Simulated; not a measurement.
An input for Ti-slab alone, frozen as in the stack:

Input:
```yaml
crystal:
  lattice:
    - [2.879219923, 0.0, 0.0]
    - [-1.439609961, 2.493477596, 0.0]
    - [0.0, 0.0, 34.113]
  atoms:
    - { symbol: Ti, position: [0.333333333, 0.666666667, 0.269344659] }
    - { symbol: Ti, position: [0.666666667, 0.333333333, 0.333184189] }
    - { symbol: Ti, position: [0.333333333, 0.666666667, 0.402082409] }
    - { symbol: Ti, position: [0.666666667, 0.333333333, 0.46831665] }
  symmetry: { detect: true }
basis:
  ecutwfc: 420
  ecutrho_ratio: 4
  xc_grid: 2
kpoints:
  mp_grid: { grid: [18, 18, 1] }
hamiltonian:
  xc: pbe
  dispersion: d3bj
  pseudopotentials: { kind: paw }
scf:
  n_extra_bands: 15
  occupations: { method: fermi_dirac, width: 0.05 }
output:
  forces: true
  eigenvalues: true
efield:
  axis: 3
  dipole_correction: true
```

Calculation: PBE+D3(BJ) (plane waves to 420 eV, PAW). Spin–orbit coupling is left out; the runs are not spin-polarised. Its k-point mesh 18×18×1, Fermi–Dirac width 0.05 eV. A dipole correction is on.

Q: What does the end of the output print (band table and long remarks left out, numbers rounded to eight decimals)?

A: 
```
SCF converged after 8 iterations
Free energy (F): -9998.694046 eV
Harris-Foulkes:  -9998.694046 eV  (|F-HF|=1.01e-7)
Internal energy: -9998.631426 eV  (E = F + TS)
E sigma→0 (E₀):  -9998.662736 eV
Entropy (-TS):   -0.062620 eV (-15.655 meV/atom)
Fermi energy:    0.614658 eV
Dipole field:    D = -0.001304 V/Å  (p = -0.001765 e·Å, saw-weighted, corrected)
Work function:   Φ+ = 4.5581 eV   Φ− = 4.5136 eV
Levels:          The Fermi level and band energies are counted from a zero that moves with the ramp; work functions are not
--- Per-component energies (eV) ---
  E_band       = -1238.474599
  E_kinetic    = 1092.112434
  E_local      = -93338.546269  (includes V_loc(G=0)·N_el)
  E_nonlocal   = 34.593140
  E_hartree    = 46072.956342
  E_xc         = -389.129283
  E_vxc        = -486.743787  (∫ρ·V_xc dr)
  E_paw        = -4191.691423  (= ΣΔE_a)
  E_vpaw       = -685.790845  (= ΣTr[D̂ρ^β])
  E_aug_tail   = 0.000464  (compensation charges beyond the density's cutoff)
  E_efield     = 0.000001  (sawtooth field / dipole correction)
  E_vefield    = -0.001276  (∫n·V_field dr)
  E_ewald      = 40722.959325
  E_disp       = -1.886159  (pairwise vdW)
  E_smearing   = -0.062620  (= −TS)
  E_closure    = 0.000000  (closes the sum)
  Σ components = -9998.694046   (vs F -9998.694046, Δ=0.00e0)
--- Forces (eV/Å), atoms counted from 1 ---
  atom   1  Ti    0.00000000    0.00000000     0.01228815
  atom   2  Ti     0.00000000     0.00000000    -0.12183244
  atom   3  Ti    0.00000000    0.00000000     0.46439450
  atom   4  Ti     0.00000000     0.00000000    -0.35482039
  max |Σ_I F_I| component: 2.98e-5 eV/Å
```

Cost: roughly 27 core-seconds.
